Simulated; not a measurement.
SrTe: energy against strain

SrTe (rock salt, Fm-3m, 37.917 Å³/atom at rest, cube axes along x, y and z) under a strain ε along a cube axis (axis z), the other axes held. PBE in a plane-wave DFT program (PAW, default set), 420 eV, 9×9×9 Γ-centred mesh, Fermi-Dirac smearing 0.05 eV; ions are relaxed within the symmetry of each cell.

Here s stands for strain and y for E less E0.

| strain (%) | E less E0 (meV/atom) |
|---|---|
| -3.00 | ? |
| -1.50 | 2.10 |
| -1.00 | 0.91 |
| -0.50 | 0.22 |
| 0.00 | 0.00 |
| 0.50 | 0.22 |
| 1.00 | 0.87 |
| 1.50 | 1.90 |

Taking a parabola for y over the 7 complete rows: Least squares gives y = -0.001 - 0.0486·s + 0.8895·s². Residuals (row less fit): 0.027, -0.027, -0.026, 0.001, 0.023, 0.030, -0.027; standard error 0.033 (degrees of freedom: 4). Twice the quadratic coefficient over the volume, 2 × 0.8895 meV × 10⁴ × 0.1602 / 37.917 Å³, is the elastic constant C11 = 75 ± 1.2 GPa.

Q: What does the fit predict for y at s = -3.00, and how far is the calculated value from it?

A: y = -0.001 - 0.0486 × (-3.0) + 0.8895 × (-3.0)² = 8.150 meV/atom. The calculation gives 9.05 meV/atom, 0.900 meV/atom above the prediction (9.9 % of the range of y in the table). The row lies outside the fitted rows, so this is an extrapolation. From the scatter of the fitted rows alone, a prediction at this place has a standard error of 0.125 meV/atom, so the miss is 7.2 times that.

One order more, fitted to all 13 runs of the series, follows each within 0.01, so the miss is the next term of a smooth law. Rows are the converged runs of the series near zero and its far end; series whose fitted rows scatter by over a few per cent of the range, as at a crossing or softening among them, aren't shown in this form. Most that stay on the fit to the last digits aren't either.
